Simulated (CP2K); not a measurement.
Band structure of Te2Pt (P-3m1, 3 atoms in the cell).

```yaml
crystal:
  lattice:
    - [4.03564, 0.00000, 0.00000]
    - [-2.01782, 3.49497, 0.00000]
    - [0.00000, 0.00000, 5.46310]
  atoms:
    - { symbol: Te, position: [0.66667, 0.33333, 0.75086] }
    - { symbol: Te, position: [0.33333, 0.66667, 0.24914] }
    - { symbol: Pt, position: [0.00000, 0.00000, 0.00000] }
```

Level of theory: PBE, GPW, DZVP-MOLOPT-SR-GTH basis, GTH-PBE potentials (GTH_POTENTIALS) run with CP2K.

Settings: CUTOFF = 500 Ry; REL_CUTOFF = 60 Ry; SMEAR/METHOD = FERMI_DIRAC; ELECTRONIC_TEMPERATURE = 1160.45 K; KPOINTS/SCHEME = MONKHORST-PACK 9 9 6; GAMMA_CENTERED = T; XC_FUNCTIONAL = PBE; Te/BASIS_SET = DZVP-MOLOPT-SR-GTH-q6; Te/POTENTIAL = GTH-PBE-q6; Pt/BASIS_SET = DZVP-MOLOPT-SR-GTH-q18; Pt/POTENTIAL = GTH-PBE-q18; METHOD = GPW; EPS_DEFAULT = 1e-11; EXTRAPOLATION = USE_GUESS.

The starting cell comes from a database of computed structures (which also holds hypothetical and non-ambient phases and stackings), without a prior relaxation at this level. Its lattice was rescaled by a random factor within 2.5 % of one. Spin-orbit coupling is off. Spin polarisation is off. Values carry the incompleteness of an atom-centred basis.

Levels in eV from the Fermi level, bands 12 to 17:
```
point     12     13     14     15     16     17
-----  -----  -----  -----  -----  -----  -----
Γ      -2.61  -0.51  -0.51   1.19   1.25   1.25
M      -3.37  -3.31  -3.17  -2.82   0.27   2.33
K      -3.53  -2.28  -1.87  -1.87  -0.17  -0.17
A      -2.32  -1.49  -0.97  -0.97   2.17   2.17
L      -3.33  -3.16  -2.47  -0.93   0.73   1.37
H      -3.83  -3.43  -2.56  -2.56   2.12   2.12
```

Bands cross the Fermi level along this path, so the cell is metallic at this level.

Higher empty bands are left out: an atom-centred basis made for the valence describes them poorly.
